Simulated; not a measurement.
Starting geometry of a relaxation of a model of amorphous Zr₂₀O₄₃In₂, as a machine-learned potential (CHGNet) left it. It is a model cell: composition and starting density were chosen by hand, and all elements were melted together.

```
CELL_PARAMETERS angstrom
      9.43807     0.00000     0.00000
      0.00000     9.43807     0.00000
      0.00000     0.00000     9.43807
ATOMIC_POSITIONS crystal
  Zr 0.65340 0.77251 0.77872
  Zr 0.05969 0.92738 0.76979
  Zr 0.01593 0.07816 0.10116
  Zr 0.00820 0.54678 0.58328
  Zr 0.58070 0.18599 0.42827
  Zr 0.80859 0.91526 0.47417
  Zr 0.73604 0.11484 0.78352
  Zr 0.38680 0.08715 0.84899
  Zr 0.96931 0.60768 0.98582
  Zr 0.50005 0.40571 0.74269
  Zr 0.09895 0.78642 0.31137
  Zr 0.94005 0.39139 0.25257
  Zr 0.28392 0.35778 0.07981
  Zr 0.46363 0.80714 0.29716
  Zr 0.67289 0.59045 0.47200
  Zr 0.32554 0.43969 0.42593
  Zr 0.30995 0.74203 0.60717
  Zr 0.08751 0.30019 0.80215
  Zr 0.61278 0.36405 0.08527
  Zr 0.32821 0.69324 0.98604
  O  0.97856 0.18196 0.29344
  O  0.65391 0.56452 0.70214
  O  0.50044 0.81637 0.07867
  O  0.33775 0.51360 0.64802
  O  0.42851 0.74431 0.79648
  O  0.43788 0.19692 0.04906
  O  0.96476 0.48184 0.79458
  O  0.58093 0.97521 0.84689
  O  0.30241 0.29503 0.83519
  O  0.95651 0.14175 0.75759
  O  0.16918 0.61459 0.44918
  O  0.10828 0.72316 0.68642
  O  0.85590 0.44855 0.44368
  O  0.62818 0.80417 0.55928
  O  0.17141 0.38251 0.27180
  O  0.02967 0.95150 0.51346
  O  0.81085 0.45998 0.08787
  O  0.16104 0.06648 0.92454
  O  0.11387 0.34680 0.58213
  O  0.16575 0.98059 0.22346
  O  0.66823 0.29955 0.88141
  O  0.44481 0.63806 0.43895
  O  0.00486 0.61345 0.20085
  O  0.05451 0.29113 0.03777
  O  0.83339 0.90008 0.72019
  O  0.78712 0.72434 0.94920
  O  0.18814 0.52587 0.97299
  O  0.30014 0.87614 0.43364
  O  0.27074 0.95921 0.70542
  O  0.50891 0.18646 0.69068
  O  0.74188 0.11398 0.55561
  O  0.66091 0.69832 0.28248
  O  0.27938 0.71966 0.19561
  O  0.35709 0.21021 0.42588
  O  0.43578 0.42978 0.22418
  O  0.82457 0.03878 0.00221
  O  0.68912 0.27016 0.26414
  O  0.60599 0.98290 0.33105
  O  0.89887 0.89588 0.25964
  O  0.55396 0.39526 0.50593
  O  0.46338 0.49845 0.96242
  O  0.87833 0.70410 0.49450
  O  0.09689 0.78914 0.95201
  In 0.72376 0.86439 0.11738
  In 0.16197 0.10857 0.42292
```

All values below come from PBE, scalar-relativistic without spin-orbit coupling (plane waves to 420 eV, PAW). Sampling: the zone centre alone; Fermi-Dirac width 0.02 eV; no spin polarisation. The cell may change its volume and shape.

Bonds are counted up to Zr-Zr 3.41 Å, Zr-O 2.74 Å, Zr-In 3.27 Å, O-O 1.58 Å, O-In 2.50 Å, In-In 3.12 Å. Two cations that share two anions don't count as bonded, nor two that share one unless they lie closer than Zr-Zr 3.32 Å, Zr-In 3.18 Å, In-In 3.04 Å.

### Question
What does the relaxation do?

### Answer
The energy falls by 21 meV/atom in 29 steps, and the largest force component goes from 0.40 to 0.005 eV/Å. Self-consistency was reached. The volume changes by -3.6 %, to 810.7 Å³ (the energy change holds a step of up to some meV/atom where a fresh plane-wave basis is taken at the new cell). Stress components of up to 0.0 GPa stay. Mean coordination at one set of cut-offs (metal atoms count anions alone where O, N, F or Cl are present): Zr 6.55 to 6.75, O 3.26 to 3.42, In 4.50 to 6.00.

### Question
How do the atoms move (Å, apart from the cell's own change and a common shift)?

### Answer

| atom | dx | dy | dz |
|---|---|---|---|
| O62 | -0.49 | -0.06 | 0.82 |
| O63 | 0.13 | -0.14 | 0.71 |
| O36 | -0.17 | -0.51 | -0.44 |
| In64 | -0.10 | 0.54 | -0.39 |
| O49 | -0.34 | 0.38 | -0.37 |
| O25 | -0.26 | 0.55 | 0.15 |
| O34 | -0.59 | 0.15 | 0.12 |
| O52 | 0.34 | 0.19 | 0.48 |
| O57 | 0.39 | -0.26 | -0.36 |
| O56 | 0.44 | 0.02 | -0.39 |
| O55 | 0.27 | -0.48 | 0.16 |
| O53 | 0.26 | -0.41 | 0.06 |
| Zr5 | -0.05 | 0.05 | -0.45 |
| In65 | 0.14 | -0.38 | 0.20 |
| O51 | -0.14 | -0.10 | -0.38 |
| O21 | 0.31 | 0.05 | 0.24 |
| O30 | 0.07 | 0.16 | -0.34 |
| O32 | -0.01 | 0.21 | 0.31 |
| O59 | -0.11 | 0.20 | -0.30 |
| Zr7 | -0.07 | 0.07 | -0.36 |
| O58 | -0.16 | 0.01 | -0.33 |
| O45 | -0.12 | 0.24 | -0.23 |
| O39 | 0.10 | 0.33 | 0.08 |
| Zr6 | -0.19 | -0.18 | -0.23 |
| O38 | 0.08 | -0.32 | 0.11 |
| O46 | 0.16 | 0.25 | -0.18 |
| O22 | -0.30 | 0.06 | 0.16 |
| Zr4 | -0.01 | 0.28 | 0.19 |
| O23 | 0.18 | -0.27 | -0.05 |
| O28 | 0.16 | 0.12 | 0.24 |
| Zr11 | 0.13 | -0.07 | -0.26 |
| Zr2 | -0.20 | 0.20 | 0.09 |
| Zr15 | -0.08 | -0.16 | 0.23 |
| Zr14 | 0.18 | -0.21 | -0.05 |
| O24 | 0.02 | 0.19 | 0.18 |
| O41 | 0.15 | 0.10 | -0.20 |
| Zr3 | 0.09 | -0.07 | 0.21 |
| O42 | 0.04 | -0.21 | -0.08 |
| Zr18 | -0.12 | 0.19 | -0.05 |
| O40 | 0.20 | -0.08 | -0.04 |
| O60 | 0.04 | -0.17 | 0.14 |
| O27 | -0.15 | 0.14 | 0.08 |
| O43 | -0.09 | -0.05 | 0.19 |
| Zr19 | 0.17 | -0.07 | -0.11 |
| O35 | 0.07 | 0.20 | 0.01 |
| Zr9 | -0.07 | 0.08 | 0.16 |
| Zr8 | -0.07 | -0.18 | -0.03 |
| O26 | -0.01 | -0.05 | -0.18 |
| O48 | 0.08 | -0.13 | -0.10 |
| O61 | -0.05 | -0.14 | 0.10 |
| O31 | -0.01 | 0.13 | 0.11 |
| Zr10 | -0.12 | -0.11 | 0.06 |
| O29 | -0.12 | -0.09 | -0.03 |
| O50 | 0.01 | -0.12 | 0.09 |
| O44 | 0.06 | -0.10 | 0.09 |
| Zr16 | -0.08 | -0.05 | 0.11 |
| O47 | -0.11 | -0.09 | -0.06 |
| O33 | 0.05 | 0.11 | 0.07 |
| O37 | -0.02 | 0.11 | 0.08 |
| Zr17 | 0.11 | 0.08 | -0.01 |
| Zr1 | 0.00 | 0.09 | -0.09 |
| Zr12 | 0.08 | -0.05 | 0.06 |
| Zr20 | -0.06 | -0.08 | 0.00 |
| O54 | -0.06 | -0.02 | 0.04 |
| Zr13 | 0.03 | -0.01 | -0.03 |
